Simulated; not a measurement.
Results of PBE-D3(BJ) (PAW) for 1T (CdI2-type) Ta₂C.

Run with plane-wave cutoff 500 eV, scalar-relativistic PAW data made under PBE.

Computed at the level's own relaxed cell.

Task: What does this level give for the equilibrium volume per atom, lattice constant a and lattice parameter c?

Result: 
- equilibrium volume per atom: 13.64 Å³/atom
- lattice constant a: 3.097 Å
- lattice parameter c: 4.923 Å

Spin–orbit coupling is not included.

Computed values are for the static lattice.

The result took roughly 100 core-seconds.
